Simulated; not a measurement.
The reference is BN in the h-BN type structure (space group P6_3/mmc, No. 194).

```
BN
1.0
    2.50046     0.00000     0.00000
   -1.25023     2.16546     0.00000
    0.00000     0.00000     6.41170
B N
2 2
Cartesian
  0.00000   1.44364   1.60293
  1.25023   0.72182   4.80878
  0.00000   1.44364   4.80878
  1.25023   0.72182   1.60293
```

Levels (PAW): PBEsol-D3(BJ) (420 eV, no spin-orbit coupling); HSE06 (420 eV, no spin-orbit coupling).

Its gap is 4.08 eV with PBEsol-D3(BJ) and 5.49 eV with HSE06.

It is then changed as follows: a hydrostatic pressure of 30 GPa.

With PBEsol-D3(BJ) the gap becomes 3.65 eV.

Task: If the HSE06 correction stayed the same, what would the HSE06 gap be, and what does the HSE06 run give?

Result: A rigid correction of +1.41 eV gives 5.06 eV. The HSE06 run gives 5.11 eV, so the correction itself changes by +0.05 eV.

The other levels were not relaxed again; they use the same geometry. HSE06 gaps are upper bounds (no full band path). Relaxations can't break the symmetry they start with, and stability was not tested. The cell may lie outside the range where this phase exists.
